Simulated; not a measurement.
AgCl, response to strain

The parent structure is AgCl in the rock salt structure (space group Fm-3m, No. 225; a = 5.447 Å).

Strains are applied to the cell and any free atomic positions relax.

Computed with PBEsol (plane waves to 420 eV, PAW, no spin-orbit coupling).

| isotropic strain (%) | pressure (GPa) |
|---|---|
| -3 | 6.6 |
| -2.5 | 5.3 |
| -2 | 4.0 |
| -0.5 | 0.9 |
| 0 | 0.0 |
| 0.5 | -0.8 |
| 1 | ? |
| 2 | -2.9 |
| 2.5 | -3.4 |

Fit P = P₀ − Bδ + Cδ² with δ = (1 + ε)³ − 1 to the rows shown and predict the withheld row.

Least squares on the printed values gives P₀ = 0.0 GPa, B = 58.6 GPa, C = 190 GPa (largest residual 0.1 GPa); this predicts -1.6 GPa, and the run gives -1.6 GPa, in agreement.

Whether these cells are dynamically stable was not tested.

The program is a code for electronic structure.
